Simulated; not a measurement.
We look at the energy of configuration A over configuration B. The value is E(A) − E(B).

Cell A: a slab of composition B2N2 built on BN (P6₃/mmc) (0001), with 2 atoms on that crystal's sites, 4 atoms, hexagonal cell of 2.51 Å (5.4 Å²), symmetry P-3m1, 3.6 Å thick under 15 Å of vacuum, in-plane vectors held at the crystal's; planes from bottom to top: BN × 2; spin state with PBE: run without spin, k-point mesh 14×14×1.
```xyz
4
Lattice="2.5065 0.0000 0.0000 -1.2532 2.1707 0.0000 0.0000 0.0000 18.8698" Properties=species:S:1:pos:R:3 pbc="T T T"
B      0.0000     1.4471     7.6496
N      1.2532     0.7236     7.6491
B      0.0000     0.0000    11.2202
N      1.2532     0.7236    11.2206
```

Cell B: a slab of BN (P6₃/mmc) cut along (0001), 4 atoms, hexagonal cell of 2.51 Å (5.4 Å²), symmetry P-3m1, 3.4 Å thick under 16 Å of vacuum, in-plane vectors held at the crystal's; planes from bottom to top: BN × 2, in two layers with no bond between them; all atoms within 0.5 Å of the crystal's sites, so no reconstruction; spin state with PBE: run without spin, k-point mesh 14×14×1.
```xyz
4
Lattice="2.5065 0.0000 0.0000 -1.2532 2.1707 0.0000 0.0000 0.0000 18.8698" Properties=species:S:1:pos:R:3 pbc="T T T"
B      0.0000     1.4471     7.7530
N      1.2532     0.7236     7.7515
B      1.2532     0.7236    11.1168
N      0.0000     1.4471    11.1183
```

Computed with an electronic-structure code (plane waves, PAW), the program's default PAW set, cutoff 420 eV, 500 eV for r2SCAN. The structures are at rest with PBE+D3(BJ), within the held lattices; other levels are single points on them. HSE06 runs on coarser k-point meshes, mended by the PBE difference between the two meshes. Neutral cells; Fermi-Dirac smearing of at most 0.05 eV in the solids, energies taken to zero width. The lattices are those relaxed with PBE+D3(BJ) or held as stated, so at other levels the solids can be strained, which adds to the spread. A dispersion term (D3(BJ), or D4 for r2SCAN) was computed beside these levels and is taken off wherever the name lacks it. Static lattices, no vibrational contributions. No correction for cell size. Cell A has symmetry P-3m1 and got no random move, so less symmetric positions, which may lie lower, weren't tried.

### Question
Predict the value from r2SCAN.

### Answer
0.02 eV for A less B, so B lies slightly lower. Differences between stackings of weakly bound layers are this small.

### Question
What do the other levels give, and how wide is the spread?

### Answer
| Functional | value (eV) | less r2SCAN |
|---|---|---|
| PBE | 0.00 | -0.02 |
| PBE+D3(BJ) | 0.02 | 0.00 |
| r2SCAN+D4 | 0.02 | 0.00 |
| HSE06 | 0.01 | -0.01 |

The levels span only 0.02 eV, but that is as large as the r2SCAN value itself.

The program is a first-principles code.
